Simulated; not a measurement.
Relaxation of the outer planes of the (111) surface of tetragonal indium (indices of the body-centred cell: an open face, not the close-packed one) in its 1x1 cell, outermost plane spacing 1.06 Å in the ideal cut.

All values below come from PBE (plane waves to 420 eV, PAW).

Set-up: 10 atoms, 9.6 Å thick at the start (thin: gaps and levels are the slab's own); mesh 9x7x1; 0.1 eV smearing; dipole correction on; all atoms relaxed, and they also slid sideways, inner planes included (largest displacement 0.60 Å), so the spacings are this thin slab's own; held to the part of the start's symmetry that mesh and held atoms allow; no spin, no spin-orbit, no U.

```json
[
 {"plane": "1", "atoms": "In", "bulk spacing to the next (Å)": "1.063", "relaxed spacing (Å)": "(withheld)", "change (%)": "(withheld)", "rumpling (Å)": "0.00"},
 {"plane": "2", "atoms": "In", "bulk spacing to the next (Å)": "1.063", "relaxed spacing (Å)": "1.048", "change (%)": "-1.4", "rumpling (Å)": "0.00"}
]
```

Question: What belongs in the gaps?

Answer: 
- 1, relaxed spacing (Å): 0.854
- 1, change (%): -19.7
